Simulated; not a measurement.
Start from InP in the zinc blende structure (space group F-43m, No. 216; a = 5.960 Å). Axes: x, y, z lie along the cube axes.

Calculations: plane-wave PAW DFT at the PBE level (unnamed code 420 eV), without spin-orbit coupling, earlier PAW set.

Modification: a pure shear with ε_xy = ε_yx = 0.0057; the atoms relax in the strained cell.

### Question
Predict the stress tensor and what it implies for the stiffness.

### Answer
Stress of the strained cell less that of the base (GPa, compression positive):
```
   0.00   -0.47    0.00
  -0.47    0.00    0.00
   0.00    0.00    0.00
```

Then −Δσ/γ with γ = 2ε = 0.0114 gives relaxed-ion elastic constants: C66 ≈ 41 GPa.

Stability against distortions was not tested.
